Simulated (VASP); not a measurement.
# Pd: shear stress against shear

Pd (fcc, Fm-3m, 15.269 Å³/atom and stress up to 0.20 GPa in the relaxed cell, cube axes along x, y and z) under an engineering shear γ in the xy plane. PBE in VASP (plane waves, PAW), 480 eV, 20×20×20 Γ-centred mesh, Methfessel-Paxton smearing 0.10 eV. Stress is positive for a compressed cell.

Here s stands for strain and y for shear stress.

```
strain (%)  shear stress (GPa)
----------  ------------------
0.00                      0.00
0.50                     -0.30
1.00                     -0.59
1.50                     -0.90
3.00                         ?
```

The 4 complete rows are fitted with a straight line, y against s. Means: s 0.75000, y -0.448. About the means, the sum of products is -0.74750 and the sum of squares of s is 1.2500; the slope is their ratio. Least squares gives y = 0.001 - 0.5980·s. Residuals (row less fit): -0.001, -0.002, 0.007, -0.004; standard error 0.006 (degrees of freedom: 2). The slope gives the elastic constant C44 = about 60 GPa.

**Question.** Predict the withheld y at s = 3.00 from the fit, and compare with the calculation.

**Answer.** y = 0.001 - 0.5980 × 3.0 = -1.793 GPa. The calculation gives -1.82 GPa, 0.027 GPa below the prediction (1.5 % of the range of y in the table). The row lies outside the fitted rows, so this is an extrapolation. The scatter of the fitted rows lies at the last printed digit.

A polynomial of degree 3 through the 6 other runs of the series gives -1.82 there, so most of the miss is curvature that the fit leaves out. In a metal these values are sensitive to mesh and smearing; energies are taken to zero smearing, stresses follow the free energy. The runs aren't spin-polarised. Rows are the converged runs of the series near zero and its far end; series whose fitted rows scatter by over a few per cent of the range, as at a crossing or softening among them, aren't shown in this form, nor equations of state whose B0' disagrees with the runs' pressures. Most that stay on the fit to the last digits aren't either.
